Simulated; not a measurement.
Where the default PAW files enter, the runs use the earlier of the program's two default sets.

Input:

```xyz
3
Lattice="3.5583 0.0000 0.0000 0.0000 3.5583 0.0000 1.7791 -1.7791 2.5161" Properties=species:S:1:pos:R:3 pbc="T T T"
Hf     0.0000     0.0000     0.0000
O      1.7791     0.0000     1.2580
O      3.5583     1.7791     1.2580
```

Space group of this cell: Fm-3m, fluorite. The cell is taken as given; by r2SCAN its mean pressure is 4.5 GPa.

These are r2SCAN (plane waves, PAW) values and carry that method's errors.

The current runs along the normal of the first two printed vectors; no spin-orbit coupling. Scaled by the factor s: the length along the current (ions clamped). Meshes 12×12×12 and 8×8 across the current in all rows.

| s | mean pressure (GPa) | slowest mid-gap decay constant κ (1/Å) |
|---|---|---|
| 0.97 | 13.9 | ? |
| 1.00 | 4.5 | 0.298 |
| 1.03 | -3.6 | 0.289 |

Question: Take the slope of the slowest mid-gap decay constant κ against ln s from the two given rows, extrapolate to s = 0.97, and say what the run there gives.

Answer: Slope = (0.289 − 0.298) / ln 1.03 = -0.304 1/Å. The line gives 0.298 + (-0.304) × ln 0.97 = 0.307 1/Å. The run gives 0.302 1/Å, 0.005 1/Å under the line, 57 % of the predicted step.
